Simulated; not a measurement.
```yaml
crystal:
  lattice:
    - [3.22148, 0.00000, 0.00000]
    - [-1.61074, 2.78989, 0.00000]
    - [0.00000, 0.00000, 40.30000]
  atoms:
    - { symbol: S, position: [0.66667, 0.33333, 0.22764] }
    - { symbol: W, position: [0.33333, 0.66667, 0.26590] }
    - { symbol: Se, position: [0.66667, 0.33333, 0.30848] }
    - { symbol: S, position: [0.33333, 0.66667, 0.38225] }
    - { symbol: W, position: [0.66667, 0.33333, 0.42044] }
    - { symbol: Se, position: [0.33333, 0.66667, 0.46302] }
    - { symbol: S, position: [0.66667, 0.33333, 0.53679] }
    - { symbol: W, position: [0.33333, 0.66667, 0.57499] }
    - { symbol: Se, position: [0.66667, 0.33333, 0.61757] }
    - { symbol: S, position: [0.33333, 0.66667, 0.69147] }
    - { symbol: W, position: [0.66667, 0.33333, 0.72969] }
    - { symbol: Se, position: [0.33333, 0.66667, 0.77232] }
```

Calculation: PBE+D3(BJ) (plane waves to 420 eV, PAW). No spin–orbit coupling; with elements this heavy it can move edges by tenths of an eV. Its k-point mesh 12×12×1, Fermi–Dirac width 0.01 eV. A dipole correction is on.

Question: Name the layers and their stacking, and give its gap.

Answer: 4 layers of WSSe, started at antiparallel, no shift (WSSe trigonal-prismatic (1H); facing atoms over hollows or bridges).
| Property | Value |
|---|---|
| step of the vacuum level across the stack (top less bottom) | -2.30 eV |
| PBE gap over the mesh and listed points off it | 0.02 eV (nearly closed; a finer mesh or spin–orbit coupling could close it) |
